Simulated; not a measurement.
Given:

End structure of H on the 1x1 (100) surface of rock-salt TiC (cut with top plane C + Ti), one in a 2x2 cell, started at the site 'bridge C-Ti (span 2.2 Å)':

```xyz
33
Lattice="6.1278 0.0000 0.0000 0.0000 6.1278 0.0000 0.0000 0.0000 25.5000" Properties=species:S:1:pos:R:3 pbc="T T T"
C      0.0000     0.0000     9.4610
C      0.0000     3.0639     9.4610
C      3.0639     0.0000     9.4610
C      3.0639     3.0639     9.4610
Ti     1.5320     1.5320     9.5815
Ti     1.5320     4.5959     9.5815
Ti     4.5959     1.5320     9.5815
Ti     4.5959     4.5959     9.5815
C      1.5320     1.5320    11.6665
C      1.5320     4.5959    11.6665
C      4.5959     1.5320    11.6665
C      4.5959     4.5959    11.6665
Ti     0.0000     0.0000    11.6842
Ti     0.0000     3.0639    11.6842
Ti     3.0639     0.0000    11.6842
Ti     3.0639     3.0639    11.6842
C      0.0023     0.0023    13.8420
C      0.0027     3.0623    13.8427
C      3.0623     0.0027    13.8427
C      3.0619     3.0619    13.8435
Ti     1.5312     1.5312    13.8186
Ti     1.5327     4.5959    13.8120
Ti     4.5959     1.5327    13.8120
Ti     4.5962     4.5962    13.7935
C      1.5362     1.5362    16.0950
C      1.5338     4.5977    16.0337
C      4.5977     1.5338    16.0337
C      4.5988     4.5988    16.0343
Ti    -0.0232    -0.0232    15.9020
Ti    -0.0230     3.0903    15.9031
Ti     3.0903    -0.0230    15.9031
Ti     3.0901     3.0901    15.9044
H      1.4732     1.4732    17.2168
```

Set-up: 33 atoms, 6.6 Å thick at the start under the adsorbate (thin: gaps and levels are the slab's own); mesh 5x5x1; 0.1 eV smearing; dipole correction on; single point; on the structure that PBE left under its start's symmetry; no spin, no spin-orbit, no U, no dispersion correction. At the end it is bonded to C. In PBE it is, or lies within 0.03 eV of, the lowest of the starts that converged; the order may differ at this level.

A negative adsorption energy means that the adsorbate is more stable on the surface than in its reference.

Problem. What change of the work function does r2SCAN, at the PBE geometry give?

Solution. -0.73 eV

Problem. Give the change of the step from the bottom to the top vacuum level, against the clean slab at the level r2SCAN, at the PBE geometry.

Solution. -0.71 eV

Problem. What work function of the top face does r2SCAN, at the PBE geometry give?

Solution. 3.79 eV

Problem. What adsorption energy against ½ H2(g) at the same level does r2SCAN, at the PBE geometry give?

Solution. -508 meV
